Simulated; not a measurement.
zinc blende AlP, (110) cell, strained to Si -3.0% (held in plane at the lattice of Si strained by -3 %): strain -3.64 and -3.72 % in plane, +2.62 % along the normal after relaxing.

```xyz
4
Lattice="3.7530 0.0000 0.0000 0.0000 5.3033 0.0000 0.0000 0.0000 3.9969" Properties=species:S:1:pos:R:3 pbc="T T T"
Al     0.0000    -0.0288     0.0000
P      1.8765     1.3547     0.0000
Al     1.8765     2.6228     1.9985
P      0.0000     4.0063     1.9985
```

Values marked by level come from PBE (plane waves to 420 eV, PAW); HSE06 (plane waves to 420 eV, PAW). Geometries and values that name no level are of the first. Scalar-relativistic, without spin–orbit coupling; PBE gaps are too small against experiment. Its k-point mesh 8×6×8, Fermi–Dirac width 0.01 eV. HSE06 ran on meshes of its own (5×4×5); its edges and gaps are taken over the mesh and over extra points off it, mostly where PBE has its edges.

All levels ran on one geometry.

```csv
level,mesh,gap (eV),valence edge over the mean potential (eV),conduction edge (eV)
PBE,8×6×8,0.99,3.27,4.26
HSE06,5×4×5,(withheld),(withheld),(withheld)
```

Task: Fill in the missing entries.

Result: 
- HSE06, gap (eV): 1.66
- HSE06, valence edge over the mean potential (eV): 2.80
- HSE06, conduction edge (eV): 4.46
